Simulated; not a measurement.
A structure of (CdO)17/(ZrN)3 rock salt (001) superlattice on ZrN off equilibrium:

```xyz
40
Lattice="3.2503 0.0000 0.0000 0.0000 3.2503 0.0000 0.0000 0.0000 48.5139" Properties=species:S:1:pos:R:3 pbc="T T T"
Cd     0.0000     0.0000     0.0000
O      1.6252     1.6252     0.0000
Cd     1.6252     1.6252     2.4486
O      0.0000     0.0000     2.4486
Cd     0.0000     0.0000     4.8972
O      1.6252     1.6252     4.8972
Cd     1.6252     1.6252     7.3458
O      0.0000     0.0000     7.3458
Cd     0.0000     0.0000     9.7944
O      1.6252     1.6252     9.7944
Cd     1.6252     1.6252    12.2430
O      0.0000     0.0000    12.2430
Cd     0.0000     0.0000    14.6916
O      1.6252     1.6252    14.6916
Cd     1.6252     1.6252    17.1402
O      0.0000     0.0000    17.1402
Cd     0.0000     0.0000    19.5888
O      1.6252     1.6252    19.5888
Cd     1.6252     1.6252    22.0374
O      0.0000     0.0000    22.0374
Cd     0.0000     0.0000    24.4860
O      1.6252     1.6252    24.4860
Cd     1.6252     1.6252    26.9346
O      0.0000     0.0000    26.9346
Cd     0.0000     0.0000    29.3832
O      1.6252     1.6252    29.3832
Cd     1.6252     1.6252    31.8318
O      0.0000     0.0000    31.8318
Cd     0.0000     0.0000    34.2804
O      1.6252     1.6252    34.2804
Cd     1.6252     1.6252    36.7290
O      0.0000     0.0000    36.7290
Cd     0.0000     0.0000    39.1776
O      1.6252     1.6252    39.1776
Zr     1.6252     1.6252    41.5499
N      0.0000     0.0000    41.5499
Zr     0.0000     0.0000    43.8457
N      1.6252     1.6252    43.8457
Zr     1.6252     1.6252    46.1416
N      0.0000     0.0000    46.1416
```

Method: PBE (plane waves to 420 eV, PAW). Scalar-relativistic, without spin–orbit coupling. Its k-point mesh 11×11×1, Fermi–Dirac width 0.05 eV.

What forces act on the atoms (eV/Å, in the order given), and what is the pressure?


| atom | Fx | Fy | Fz |
|---|---|---|---|
| Cd1 | 0.000 | 0.000 | 1.117 |
| O2 | 0.000 | 0.000 | -1.150 |
| Cd3 | 0.000 | 0.000 | 0.616 |
| O4 | 0.000 | 0.000 | -0.580 |
| Cd5 | 0.000 | 0.000 | 0.353 |
| O6 | 0.000 | 0.000 | -0.324 |
| Cd7 | 0.000 | 0.000 | 0.207 |
| O8 | 0.000 | 0.000 | -0.197 |
| Cd9 | 0.000 | 0.000 | 0.125 |
| O10 | 0.000 | 0.000 | -0.122 |
| Cd11 | 0.000 | 0.000 | 0.077 |
| O12 | 0.000 | 0.000 | -0.077 |
| Cd13 | 0.000 | 0.000 | 0.045 |
| O14 | 0.000 | 0.000 | -0.045 |
| Cd15 | 0.000 | 0.000 | 0.021 |
| O16 | 0.000 | 0.000 | -0.021 |
| Cd17 | 0.000 | 0.000 | 0.000 |
| O18 | 0.000 | 0.000 | 0.000 |
| Cd19 | 0.000 | 0.000 | -0.021 |
| O20 | 0.000 | 0.000 | 0.021 |
| Cd21 | 0.000 | 0.000 | -0.045 |
| O22 | 0.000 | 0.000 | 0.045 |
| Cd23 | 0.000 | 0.000 | -0.077 |
| O24 | 0.000 | 0.000 | 0.077 |
| Cd25 | 0.000 | 0.000 | -0.125 |
| O26 | 0.000 | 0.000 | 0.122 |
| Cd27 | 0.000 | 0.000 | -0.207 |
| O28 | 0.000 | 0.000 | 0.197 |
| Cd29 | 0.000 | 0.000 | -0.353 |
| O30 | 0.000 | 0.000 | 0.324 |
| Cd31 | 0.000 | 0.000 | -0.616 |
| O32 | 0.000 | 0.000 | 0.580 |
| Cd33 | 0.000 | 0.000 | -1.117 |
| O34 | 0.000 | 0.000 | 1.150 |
| Zr35 | 0.000 | 0.000 | 0.507 |
| N36 | 0.000 | 0.000 | -0.070 |
| Zr37 | 0.000 | 0.000 | 0.000 |
| N38 | 0.000 | 0.000 | 0.000 |
| Zr39 | 0.000 | 0.000 | -0.507 |
| N40 | 0.000 | 0.000 | 0.070 |

Pressure: 6.66 GPa.
